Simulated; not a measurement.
We look at the energy of configuration A over configuration B. The value is E(A) − E(B).

Cell A: a supercell of 64 sites of C (diamond, Fd-3m) with H off the lattice sites (2 C at 1.13 Å); an odd number of electrons; spin state with PBE: parallel moments, net moment 1.0 μB a cell, k-point mesh 3×3×3.
```xyz
65
Lattice="7.1432 0.0000 0.0000 0.0000 7.1432 0.0000 0.0000 0.0000 7.1432" Properties=species:S:1:pos:R:3 pbc="T T T"
C      6.9356     6.9356     6.9356
C      1.1006     1.1006     1.1006
C      0.0329     1.8327     1.8327
C      0.8994     2.7146     2.7146
C      1.8327     0.0329     1.8327
C      2.7146     0.8994     2.7146
C      1.8327     1.8327     0.0329
C      2.7146     2.7146     0.8994
C      0.0000     0.0000     3.5672
C      0.8929     0.8929     4.4689
C     -0.0010     1.7705     5.3633
C      0.8939     2.6728     6.2657
C      1.7705    -0.0010     5.3633
C      2.6728     0.8939     6.2657
C      1.7950     1.7950     3.5916
C      2.6820     2.6820     4.4767
C      0.0000     3.5672     0.0000
C      0.8929     4.4689     0.8929
C     -0.0010     5.3633     1.7705
C      0.8939     6.2657     2.6728
C      1.7950     3.5916     1.7950
C      2.6820     4.4767     2.6820
C      1.7705     5.3633    -0.0010
C      2.6728     6.2657     0.8939
C      0.0037     3.5805     3.5805
C      0.8892     4.4556     4.4556
C     -0.0065     5.3215     5.3215
C      0.8600     6.2034     6.2034
C      1.7827     3.5695     5.3631
C      2.6730     4.4667     6.2534
C      1.7827     5.3631     3.5695
C      2.6730     6.2534     4.4667
C      3.5672     0.0000     0.0000
C      4.4689     0.8929     0.8929
C      3.5916     1.7950     1.7950
C      4.4767     2.6820     2.6820
C      5.3633    -0.0010     1.7705
C      6.2657     0.8939     2.6728
C      5.3633     1.7705    -0.0010
C      6.2657     2.6728     0.8939
C      3.5805     0.0037     3.5805
C      4.4556     0.8892     4.4556
C      3.5695     1.7827     5.3631
C      4.4667     2.6730     6.2534
C      5.3215    -0.0065     5.3215
C      6.2034     0.8600     6.2034
C      5.3631     1.7827     3.5695
C      6.2534     2.6730     4.4667
C      3.5805     3.5805     0.0037
C      4.4556     4.4556     0.8892
C      3.5695     5.3631     1.7827
C      4.4667     6.2534     2.6730
C      5.3631     3.5695     1.7827
C      6.2534     4.4667     2.6730
C      5.3215     5.3215    -0.0065
C      6.2034     6.2034     0.8600
C      3.5739     3.5739     3.5739
C      4.4623     4.4623     4.4623
C      3.5594     5.3542     5.3542
C      4.4445     6.2411     6.2411
C      5.3542     3.5594     5.3542
C      6.2411     4.4445     6.2411
C      5.3542     5.3542     3.5594
C      6.2411     6.2411     4.4445
H      0.4465     0.4465     0.4465
```

Cell B: a supercell of 64 sites of C (diamond, Fd-3m) with H off the lattice sites (10 C at 1.55–1.81 Å); an odd number of electrons; spin state with PBE: net moment 1.0 μB a cell, k-point mesh 3×3×3.
```
CELL_PARAMETERS angstrom
      7.14325     0.00000     0.00000
      0.00000     7.14325     0.00000
      0.00000     0.00000     7.14325
ATOMIC_POSITIONS crystal
  C  0.99868 0.99868 0.99868
  C  0.12436 0.12436 0.12436
  C  0.99612 0.25000 0.25000
  C  0.12436 0.37564 0.37564
  C  0.25000 0.99612 0.25000
  C  0.37564 0.12436 0.37564
  C  0.25000 0.25000 0.99612
  C  0.37564 0.37564 0.12436
  C  0.00000 0.00000 0.50000
  C  0.12474 0.12474 0.62596
  C  0.99959 0.25000 0.75000
  C  0.12474 0.37526 0.87404
  C  0.25000 0.99959 0.75000
  C  0.37526 0.12474 0.87404
  C  0.25000 0.25000 0.50388
  C  0.37526 0.37526 0.62596
  C  0.00000 0.50000 0.00000
  C  0.12474 0.62596 0.12474
  C  0.99959 0.75000 0.25000
  C  0.12474 0.87404 0.37526
  C  0.25000 0.50388 0.25000
  C  0.37526 0.62596 0.37526
  C  0.25000 0.75000 0.99959
  C  0.37526 0.87404 0.12474
  C  0.99868 0.50132 0.50132
  C  0.12489 0.62522 0.62522
  C  0.00011 0.75000 0.75000
  C  0.12489 0.87478 0.87478
  C  0.25000 0.50041 0.75000
  C  0.37511 0.62522 0.87478
  C  0.25000 0.75000 0.50041
  C  0.37511 0.87478 0.62522
  C  0.50000 0.00000 0.00000
  C  0.62596 0.12474 0.12474
  C  0.50388 0.25000 0.25000
  C  0.62596 0.37526 0.37526
  C  0.75000 0.99959 0.25000
  C  0.87404 0.12474 0.37526
  C  0.75000 0.25000 0.99959
  C  0.87404 0.37526 0.12474
  C  0.50132 0.99868 0.50132
  C  0.62522 0.12489 0.62522
  C  0.50041 0.25000 0.75000
  C  0.62522 0.37511 0.87478
  C  0.75000 0.00011 0.75000
  C  0.87478 0.12489 0.87478
  C  0.75000 0.25000 0.50041
  C  0.87478 0.37511 0.62522
  C  0.50132 0.50132 0.99868
  C  0.62522 0.62522 0.12489
  C  0.50041 0.75000 0.25000
  C  0.62522 0.87478 0.37511
  C  0.75000 0.50041 0.25000
  C  0.87478 0.62522 0.37511
  C  0.75000 0.75000 0.00011
  C  0.87478 0.87478 0.12489
  C  0.50000 0.50000 0.50000
  C  0.62499 0.62499 0.62499
  C  0.49989 0.75000 0.75000
  C  0.62499 0.87501 0.87501
  C  0.75000 0.49989 0.75000
  C  0.87501 0.62499 0.87501
  C  0.75000 0.75000 0.49989
  C  0.87501 0.87501 0.62499
  H  0.25000 0.25000 0.25000
```

Computed with an electronic-structure code (plane waves, PAW), its PAW set soft_1, cutoff 420 eV. The structures are at rest with PBE, within the held lattices; other levels are single points on them. Neutral cells; Fermi-Dirac smearing of at most 0.05 eV in the solids, energies taken to zero width. The lattices are those relaxed with PBE, so at other levels the solids can be strained, which adds to the spread. Larger cells are relaxed from a start prepared with the learned potential CHGNet, on a coarser mesh till forces fall under 0.03 eV/Å, which some starts already meet. A dispersion term (D3(BJ), or D4 for r2SCAN) was computed beside these levels and is taken off wherever the name lacks it. Nuclei at rest; no vibrational terms. Cells are local rest points, mostly with their start's symmetry. Spin states are those reached from the starting moments, not proven ground states. No correction for cell size. Cell A has symmetry R-3m and got no random move, so less symmetric positions, which may lie lower, weren't tried. Cell B has symmetry P-43m and got no random move, so less symmetric positions, which may lie lower, weren't tried.

Question: What value does HSE06 give?

Answer: -1.34 eV for A less B, so A lies lower.

Question: How does the value move with the functional?

Answer: 
```csv
Method,value (eV),less HSE06
PBE,-1.20,0.14
```

The levels span 0.14 eV, from HSE06 (-1.34) to PBE (-1.20).

The program is an electronic-structure code.
